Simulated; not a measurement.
Fe4N (space group Pm-3m, No. 221; ferromagnetic; a cell from a computed database, its experimental status unchecked)

```xyz
5
Lattice="3.7856 0.0000 0.0000 0.0000 3.7856 0.0000 0.0000 0.0000 3.7856" Properties=species:S:1:pos:R:3 pbc="T T T"
Fe     0.0000     1.8928     1.8928
Fe     1.8928     0.0000     1.8928
Fe     1.8928     1.8928     0.0000
Fe     0.0000     0.0000     0.0000
N      1.8928     1.8928     1.8928
```

All numbers come from PBE, no SOC. Settings: 12×12×12 k-points, 0.05 eV Fermi–Dirac smearing.

Volume per atom: 10.85 Å³
Density: 7.27 g/cm³
Band gap: zero
Magnetic state: ferromagnetic
Total energy: -3661.222 eV/atom (σ→0; compares only within this code and set-up)

The magnetic state is the one reached from the starting moments; the real material's order can differ, and small cells can't hold many antiferromagnetic ones. No phonon test of stability was made.
